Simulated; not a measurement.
Start of a relaxation of (CdSe)16/(CdTe)4 zinc blende (001) superlattice on CdTe (CdSe held in this type, which need not be the stable form):

```yaml
crystal:
  lattice:
    - [4.67978, 0.00000, 0.00000]
    - [0.00000, 4.67978, 0.00000]
    - [0.00000, 0.00000, 60.59004]
  atoms:
    - { symbol: Cd, position: [0.00000, 0.00000, 0.00000] }
    - { symbol: Se, position: [0.50000, 0.00000, 0.02443] }
    - { symbol: Cd, position: [0.50000, 0.50000, 0.04885] }
    - { symbol: Se, position: [0.00000, 0.50000, 0.07328] }
    - { symbol: Cd, position: [0.00000, 0.00000, 0.09770] }
    - { symbol: Se, position: [0.50000, 0.00000, 0.12213] }
    - { symbol: Cd, position: [0.50000, 0.50000, 0.14655] }
    - { symbol: Se, position: [0.00000, 0.50000, 0.17098] }
    - { symbol: Cd, position: [0.00000, 0.00000, 0.19540] }
    - { symbol: Se, position: [0.50000, 0.00000, 0.21983] }
    - { symbol: Cd, position: [0.50000, 0.50000, 0.24425] }
    - { symbol: Se, position: [0.00000, 0.50000, 0.26868] }
    - { symbol: Cd, position: [0.00000, 0.00000, 0.29310] }
    - { symbol: Se, position: [0.50000, 0.00000, 0.31753] }
    - { symbol: Cd, position: [0.50000, 0.50000, 0.34195] }
    - { symbol: Se, position: [0.00000, 0.50000, 0.36638] }
    - { symbol: Cd, position: [0.00000, 0.00000, 0.39080] }
    - { symbol: Se, position: [0.50000, 0.00000, 0.41523] }
    - { symbol: Cd, position: [0.50000, 0.50000, 0.43965] }
    - { symbol: Se, position: [0.00000, 0.50000, 0.46408] }
    - { symbol: Cd, position: [0.00000, 0.00000, 0.48850] }
    - { symbol: Se, position: [0.50000, 0.00000, 0.51293] }
    - { symbol: Cd, position: [0.50000, 0.50000, 0.53735] }
    - { symbol: Se, position: [0.00000, 0.50000, 0.56178] }
    - { symbol: Cd, position: [0.00000, 0.00000, 0.58620] }
    - { symbol: Se, position: [0.50000, 0.00000, 0.61063] }
    - { symbol: Cd, position: [0.50000, 0.50000, 0.63505] }
    - { symbol: Se, position: [0.00000, 0.50000, 0.65948] }
    - { symbol: Cd, position: [0.00000, 0.00000, 0.68390] }
    - { symbol: Se, position: [0.50000, 0.00000, 0.70833] }
    - { symbol: Cd, position: [0.50000, 0.50000, 0.73275] }
    - { symbol: Se, position: [0.00000, 0.50000, 0.75718] }
    - { symbol: Cd, position: [0.00000, 0.00000, 0.78160] }
    - { symbol: Te, position: [0.50000, 0.00000, 0.80890] }
    - { symbol: Cd, position: [0.50000, 0.50000, 0.83620] }
    - { symbol: Te, position: [0.00000, 0.50000, 0.86350] }
    - { symbol: Cd, position: [0.00000, 0.00000, 0.89080] }
    - { symbol: Te, position: [0.50000, 0.00000, 0.91810] }
    - { symbol: Cd, position: [0.50000, 0.50000, 0.94540] }
    - { symbol: Te, position: [0.00000, 0.50000, 0.97270] }
```

Computed with PBE (plane waves to 420 eV, PAW). Spin–orbit coupling is left out. Its k-point mesh 5×5×1, Fermi–Dirac width 0.01 eV.

Held fixed: cell quantities a, b, angles; free forces relaxed under 0.02 eV/Å.

Q: What does it relax into, and how much energy is released?

A: The energy falls by 0.390 eV, and the end has space group P-4m2, which the start had and the run cannot lower.

```yaml
crystal:
  lattice:
    - [4.67978, 0.00000, 0.00000]
    - [0.00000, 4.67978, 0.00000]
    - [0.00000, 0.00000, 57.79241]
  atoms:
    - { symbol: Cd, position: [0.00000, 0.00000, 0.00498] }
    - { symbol: Se, position: [0.50000, 0.00000, 0.02938] }
    - { symbol: Cd, position: [0.50000, 0.50000, 0.05359] }
    - { symbol: Se, position: [0.00000, 0.50000, 0.07763] }
    - { symbol: Cd, position: [0.00000, 0.00000, 0.10176] }
    - { symbol: Se, position: [0.50000, 0.00000, 0.12582] }
    - { symbol: Cd, position: [0.50000, 0.50000, 0.14994] }
    - { symbol: Se, position: [0.00000, 0.50000, 0.17402] }
    - { symbol: Cd, position: [0.00000, 0.00000, 0.19813] }
    - { symbol: Se, position: [0.50000, 0.00000, 0.22220] }
    - { symbol: Cd, position: [0.50000, 0.50000, 0.24631] }
    - { symbol: Se, position: [0.00000, 0.50000, 0.27038] }
    - { symbol: Cd, position: [0.00000, 0.00000, 0.29448] }
    - { symbol: Se, position: [0.50000, 0.00000, 0.31855] }
    - { symbol: Cd, position: [0.50000, 0.50000, 0.34264] }
    - { symbol: Se, position: [0.00000, 0.50000, 0.36672] }
    - { symbol: Cd, position: [0.00000, 0.00000, 0.39080] }
    - { symbol: Se, position: [0.50000, 0.00000, 0.41489] }
    - { symbol: Cd, position: [0.50000, 0.50000, 0.43897] }
    - { symbol: Se, position: [0.00000, 0.50000, 0.46305] }
    - { symbol: Cd, position: [0.00000, 0.00000, 0.48713] }
    - { symbol: Se, position: [0.50000, 0.00000, 0.51122] }
    - { symbol: Cd, position: [0.50000, 0.50000, 0.53530] }
    - { symbol: Se, position: [0.00000, 0.50000, 0.55940] }
    - { symbol: Cd, position: [0.00000, 0.00000, 0.58348] }
    - { symbol: Se, position: [0.50000, 0.00000, 0.60759] }
    - { symbol: Cd, position: [0.50000, 0.50000, 0.63166] }
    - { symbol: Se, position: [0.00000, 0.50000, 0.65578] }
    - { symbol: Cd, position: [0.00000, 0.00000, 0.67985] }
    - { symbol: Se, position: [0.50000, 0.00000, 0.70397] }
    - { symbol: Cd, position: [0.50000, 0.50000, 0.72802] }
    - { symbol: Se, position: [0.00000, 0.50000, 0.75222] }
    - { symbol: Cd, position: [0.00000, 0.00000, 0.77663] }
    - { symbol: Te, position: [0.50000, 0.00000, 0.80506] }
    - { symbol: Cd, position: [0.50000, 0.50000, 0.83356] }
    - { symbol: Te, position: [0.00000, 0.50000, 0.86218] }
    - { symbol: Cd, position: [0.00000, 0.00000, 0.89080] }
    - { symbol: Te, position: [0.50000, 0.00000, 0.91942] }
    - { symbol: Cd, position: [0.50000, 0.50000, 0.94805] }
    - { symbol: Te, position: [0.00000, 0.50000, 0.97655] }
```
